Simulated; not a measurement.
```yaml
crystal:
  lattice:
    - [0.00995, 4.45578, 4.41044]
    - [4.41177, 0.00926, 4.41113]
    - [4.41136, 4.45606, 0.00967]
  atoms:
    - { symbol: Nb, position: [0.00622, 0.01225, 0.97228] }
    - { symbol: Nb, position: [0.00949, 0.99911, 0.50961] }
    - { symbol: Nb, position: [0.97299, 0.51392, 0.00627] }
    - { symbol: Nb, position: [0.01225, 0.47376, 0.51207] }
    - { symbol: Nb, position: [0.51252, 0.97522, 0.01239] }
    - { symbol: Nb, position: [0.47230, 0.01233, 0.50622] }
    - { symbol: Ta, position: [0.50907, 0.49954, 0.00923] }
    - { symbol: Nb, position: [0.50625, 0.51378, 0.47303] }
    - { symbol: N, position: [0.25289, 0.25998, 0.22805] }
    - { symbol: N, position: [0.26033, 0.25587, 0.76041] }
    - { symbol: N, position: [0.23252, 0.75542, 0.24776] }
    - { symbol: N, position: [0.26090, 0.72612, 0.76082] }
    - { symbol: N, position: [0.75573, 0.23098, 0.25562] }
    - { symbol: N, position: [0.72804, 0.26013, 0.75288] }
    - { symbol: N, position: [0.76073, 0.75634, 0.26080] }
    - { symbol: N, position: [0.74776, 0.75525, 0.73257] }
```

The mixing enthalpy is taken against the end members in the rock salt type (which need not be the stable form of NbN and TaN), relaxed in the same cell and mesh, with NbN and TaN held in the symmetric form, which may not be a minimum.

Level of theory: PBE (plane waves to 420 eV, PAW). Spin–orbit coupling is left out; the runs are not spin-polarised. Its k-point mesh 5×5×5, Fermi–Dirac width 0.05 eV.

Q: Give the composition and order of this alloy cell, and its volume, bond lengths and mixing enthalpy.

A: A 16-atom cell of (Nb,Ta)N started in the rock salt structure, site fractions Nb 0.875, Ta 0.125, short-range order -0.14 in the first shell of the mixed sites (0 is random, a negative value favours unlike neighbours), space group Cm at the end.
- volume per atom = 10.80 Å³
- N–Nb bonds = 2.223 Å on average, from 2.203 to 2.265 (42)
- N–Ta bonds = 2.195 Å on average, from 2.186 to 2.215 (6)
- mixing enthalpy per site of the mixed sublattice = -93 meV, most of it gained as the atoms leave their ideal rock salt sites, which the end members were not free to do, so it does not show that NbN and TaN favour mixing
- departure of the mean lattice parameter from Vegard's line = under 0.15 %, inside the noise of the relaxations
